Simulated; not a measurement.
# Band gap of ZnInNO (model structure, started from the AlSiCN type, P3m1, No. 156, 4 atoms in the cell) at several levels of theory

No measured value is used here.

```tsv
level (code)	value (eV)	cell (Å³/atom)
LDA	0.00	13.82
PBE	0.00	13.82
PBE+SOC	0.01 (direct)	13.82
PBEsol	0.00	13.82
PBEsol+SOC	0.01 (direct)	13.82
r²SCAN	0.29	13.90
r²SCAN+SOC	0.28 (direct)	13.82
HSE06	1.08	13.82
```

Computed values are for a static lattice. Levels without +SOC have no spin–orbit coupling; where heavier elements are present it shifts gaps, mostly down, and can invert bands. A gap of zero means that the bands touch or overlap; how far they overlap is not shown.  r²SCAN+SOC, HSE06: the gap is read on the k mesh or supercell of the run alone and can be too large. HSE06: PBE has no gap here, and a hybrid on a coarse mesh can open a false one. Values are at the PBEsol cell; r²SCAN at the level's own equilibrium cell. Cutoffs and k meshes differ between the levels. The program's density-functional and Hartree–Fock values are scalar-relativistic unless marked +SOC, with PAW data made under PBE.

A model structure was made by putting elements into a prototype or built by hand; it is no filed structure, need not be a known phase, and can be a saddle point held by its symmetry.

The program is a first-principles code.
